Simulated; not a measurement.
A 16-atom cell of (Al,Ga)N started in the zinc blende structure, site fractions Al 0.625, Ga 0.375, short-range order -0.24 in the first shell of the mixed sites (0 is random, a negative value favours unlike neighbours), space group I-4m2 at the end, an ordered arrangement that its symmetry holds. The mixed sublattice has 8 sites.

The mixing enthalpy is taken against the end members in the zinc blende type (which need not be the stable form of AlN and GaN), relaxed in the same cell and mesh.

All values below come from PBE (plane waves to 420 eV, PAW). No spin–orbit coupling; PBE gaps are too small against experiment. Its k-point mesh 4×4×4, Fermi–Dirac width 0.01 eV.

```json
[
 {"cell": "AlN", "energy at zero smearing (eV)": "-7393.687"},
 {"cell": "GaN", "energy at zero smearing (eV)": "-33343.259"},
 {"cell": "Al5Ga3N8", "energy at zero smearing (eV)": "-17124.733"}
]
```

Task: Work out the mixing enthalpy per mixed site and the interaction parameter Ω of a regular solution.

Result: With x = 3/8 of the second end member, ΔH = [-17124.733 − 5/8 × (-7393.687) − 3/8 × (-33343.259)] / 8 = 5 meV against the separate end members. Ω = ΔH / x(1 − x) = 23 meV.
